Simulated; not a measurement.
The parent structure is TaAs in the CsCl type structure (space group Pm-3m, No. 221; a = 3.1783 Å; a hypothetical phase, not in the database extracts checked; relaxed with 0.1 eV smearing). Axes: x, y, z lie along the cube axes.

Calculations: PBEsol, PAW, 420 eV (scalar-relativistic without spin-orbit coupling).

For the base:

- Shortest interatomic distance: 2.753 Å

Now apply this change: uniaxial strain ε_xx = −0.61 %, all other strain components held at zero; the atoms relax in the strained cell.

**Question.** What happens to the energy relative to the base?

**Answer.** The energy rises by 0.7 meV/atom.

No phonon test of stability was made. The final runs are not spin-polarised.
